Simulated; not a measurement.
## LiBr: thickness series

Take LiBr in the rock salt structure (space group Fm-3m, No. 225; a = 5.411 Å) as the base. Axes: x, y, z lie along the cube axes.

Free-standing slabs (2 atom(s) a layer) normal to the z axis with 15 Å of vacuum; in-plane cell held at bulk.

Computed with PBEsol (PAW; 420 eV plane waves; no SOC).

Notes on the quantities. layer's space group: with vacuum.

| case | layer's space group | gap character | thickness between the outermost nuclei |
|---|---|---|---|
| 1 layer | P4/mmm (No. 123) | (withheld) | – |
| 2 layers | P4/nmm (No. 129) | indirect, Γ–X (70 % along) → Γ | 2.90 Å |
| 3 layers | P4/mmm (No. 123) | indirect, Γ–X (70 % along) → Γ | 5.50 Å |
| 4 layers | P4/nmm (No. 129) | (withheld) | 8.26 Å |
| 5 layers | P4/mmm (No. 123) | indirect, k = (0, 0.222, 0) in the run's primitive reciprocal basis → Γ | 10.95 Å |
| 6 layers | P4/nmm (No. 129) | indirect, k = (0, 0.222, 0) in the run's primitive reciprocal basis → Γ | 13.67 Å |
| 7 layers | P4/mmm (No. 123) | (withheld) | 16.37 Å |

Complete the table.


- 1 layer, gap character: indirect, X → Γ
- 4 layers, gap character: indirect, Γ–X (57 % along) → Γ
- 7 layers, gap character: indirect, Γ–X (43 % along) → Γ

Whether these cells are dynamically stable was not tested. k-point labels follow each cell's own Brillouin zone.
